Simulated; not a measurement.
Habitual settings against a tight run: a (110) slab of CuI (cut from a parent of space group no. 216; 16 atoms in the cell)

Self-consistent single point.

```
CELL_PARAMETERS angstrom
      5.99495     0.00000     0.00000
      0.00000     8.47813     0.00000
      0.00000     0.00000    22.41700
ATOMIC_POSITIONS crystal
  Cu 0.00000 0.62500 0.45229
  Cu 0.50000 0.37500 0.35687
  Cu 0.50000 0.87500 0.35687
  Cu 0.00000 0.12500 0.45229
  Cu 0.00000 0.12500 0.64313
  Cu 0.50000 0.87500 0.54771
  Cu 0.50000 0.37500 0.54771
  Cu 0.00000 0.62500 0.64313
  I  0.25000 0.62500 0.35687
  I  0.75000 0.87500 0.45229
  I  0.75000 0.37500 0.45229
  I  0.25000 0.12500 0.35687
  I  0.25000 0.12500 0.54771
  I  0.75000 0.37500 0.64313
  I  0.75000 0.87500 0.64313
  I  0.25000 0.62500 0.54771
```

Method: PBE, PAW files (plane waves).

Base settings: basis.ecutwfc = 420 eV; kpoints.mp_grid.grid = 3 2 1; hamiltonian.xc = pbe; hamiltonian.pseudopotentials = {kind: paw} (the program's default PAW files); scf.occupations.method = gaussian; scf.occupations.width = 0.2 eV.

Tight run (finer mesh or higher cutoff; not a proven limit): basis.ecutwfc: 420 eV → 590 eV; kpoints.mp_grid.grid: 3 2 1 → 5 3 1; scf.convergence.dr2_threshold: default (1e-07 eV) → 1e-09 eV. It gave gap on the k-point mesh 1.14 eV; pressure averaged over the cell with its vacuum 0.08 GPa; largest force (vector length) 0.808 eV/Å.

Quick runs, as changes from the base:
- A: the base itself
- B: basis.ecutwfc: 420 eV → 335 eV; kpoints.mp_grid.grid: 3 2 1 → 2 2 1; scf.occupations.method: gaussian → fermi_dirac
- C: basis.ecutwfc: 420 eV → 250 eV; kpoints.mp_grid.grid: 3 2 1 → 3 3 1; scf.occupations.width: 0.2 eV → 0.5 eV

Energies are extrapolated to zero smearing width, which holds to low order in the width alone.

The count of work is k-points × plane waves × bands × iterations; it is no time. 

The starting cell has typed, rounded lattice constants, without a prior relaxation at this level. The slab is cut from that crystal, and its faces are unrelaxed. Its lattice was rescaled in the plane by a random factor within 2.5 % of one. Spin-orbit coupling is off. Spin polarisation is off, though cut faces can carry moments; a gap of a slab can lie between surface states.

```csv
run,energy less tight (meV/atom),largest miss in a force vector (eV/Å),count of work / tight
A,6.4,0.008,0.37
B,18.2,0.028,0.24
C,940.2,0.060,0.15
```

Among the runs at the tight run's level, the energy misses run from 6.4 to 940.2 meV/atom.

Left out of this page: 3 runs of the series outside the window shown, repeating another row's setting, or not comparable.

Keys are those of the program.
